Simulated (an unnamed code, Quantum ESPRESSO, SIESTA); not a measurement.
Code comparison for RuO₂ (P1, 6 atoms in the cell)

Self-consistent single point, at a second geometry (atoms moved at random). First geometry:

```
RuO2
1.0
    4.43274     0.00000     0.00000
    0.00000     4.43274     0.00000
    0.00000     0.00000     3.07680
Ru O
2 4
Cartesian
  2.21637   2.21637   1.53840
  0.00000   0.00000   0.00000
  3.57031   0.86243   1.53840
  0.86243   3.57031   1.53840
  1.35394   1.35394   0.00000
  3.07881   3.07881   0.00000
```

Second geometry:
```
RuO2
1.0
    4.43274     0.00000     0.00000
    0.00000     4.43274     0.00000
    0.00000     0.00000     3.07680
Ru O
2 4
Direct
  0.51075   0.50682   0.48491
  0.01450   0.98922   0.00509
  0.79320   0.18958   0.51195
  0.19842   0.80167   0.50874
  0.29140   0.31593   0.97983
  0.69172   0.69678   0.00949
```

Shared settings, as the unnamed code writes them: kpoints.mp_grid.grid = 6 6 9; scf.occupations.method = gaussian; scf.occupations.width = 0.0073 Ry. Potentials and cutoffs stand in the table.

```tsv
code	model	ΔF from the first geometry (meV/atom)	pressure (GPa)	largest force (eV/Å)	cutoff
SIESTA	GGA PBE, numerical atomic orbitals DZP, PseudoDojo PBE standard norm-conserving potentials (rewritten from UPF to PSML)	47.3	22.20	2.428	grid 350 Ry
unnamed code	PBE, default PAW files	46.9	15.76	2.365	30.9 Ry
Quantum ESPRESSO	PBE, GBRV 1.5 ultrasoft (PBE) pseudopotentials	47.2	17.10	2.387	40 Ry
```

Size of the force on each atom (eV/Å): Sizes of forces hide their directions.

```csv
code,Ru1,Ru2,O3,O4,O5,O6
SIESTA,2.376,2.428,1.562,0.530,1.154,1.694
unnamed code,2.303,2.365,1.383,0.541,1.121,1.559
Quantum ESPRESSO,2.330,2.387,1.405,0.545,1.128,1.584
```

On the unnamed code's run: spin polarisation is off.

The spread over the programs that give each value: ΔF from the first geometry within 0.4 meV/atom; pressure within 6.44 GPa; largest force within 0.063 eV/Å.

SIESTA uses small atom-centred bases, whose incompleteness enters pressures, forces and empty levels differently from a plane-wave cutoff. The unnamed code's pressure is given at a fixed set of plane waves, as the other plane-wave codes print theirs; with its correction for the finite basis it is 16.58 GPa (the shift of 0.82 GPa shows how far the cutoff is from converged). In the pressure, SIESTA (by 5.76) lies more than 1 GPa from the median of the plane-wave programs. In the force vectors, SIESTA (by 0.211) lies more than 0.08 eV/Å from the median of the plane-wave programs.

The starting cell comes from a database of computed structures (which also holds hypothetical and non-ambient phases and stackings), without a prior relaxation at this level. Its lattice was rescaled by a random factor within 2.5 % of one. For this run, on top of that: atoms moved at random.

Left out of this page: CP2K (unsound by tests on forces, stress, charge or solver warnings).

Keys are those of the unnamed code.
